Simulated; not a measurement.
The reference is CdSe in the zinc blende structure (space group F-43m, No. 216; a = 6.196 Å). Axes: x, y, z lie along the cube axes.

(Cell as relaxed with PBE.)

Levels (PAW): PBE (420 eV, no spin-orbit coupling); PBEsol (420 eV, no SOC).

Each level relaxes its own structure.

| base | PBE | PBEsol |
|---|---|---|
| volume per atom | 29.74 Å³ | 28.12 Å³ |
| lattice parameter a | 6.196 Å | 6.082 Å |
| band gap | 0.49 eV | 0.48 eV |

It is then changed as follows: compressive biaxial strain of 1.42 % in the plane normal to [110], as in epitaxy on a mismatched substrate; the out-of-plane cell vector and the atoms relax.

| quantity | PBE | PBEsol |
|---|---|---|
| band gap | 0.48 eV | (withheld) |
| electron mass | 0.058 mₑ out of plane, 0.053 mₑ in plane (at Γ) | (withheld) |
| ratio −ε⊥/ε∥ | 0.96 | (withheld) |
| shortest interatomic distance | 2.665 Å | (withheld) |

Q: What does PBEsol give?

A: 
- band gap, PBEsol: 0.45 eV
- electron mass, PBEsol: 0.054 mₑ out of plane, 0.049 mₑ in plane (at Γ)
- ratio −ε⊥/ε∥, PBEsol: 1.04
- shortest interatomic distance, PBEsol: 2.619 Å

PBE's band gap lies 0.025 eV above PBEsol's; PBE's ratio −ε⊥/ε∥ lies 0.08 below PBEsol's; PBE's shortest interatomic distance lies 0.0468 Å above PBEsol's (1.8 %). Neither level is exact; PBEsol is the comparison here, not a measurement.

Masses are band curvatures over ±0.01 Å⁻¹ around the edge. Gaps are Kohn–Sham eigenvalue differences; semilocal functionals usually give less than the measured gap. No phonon test of stability was made.
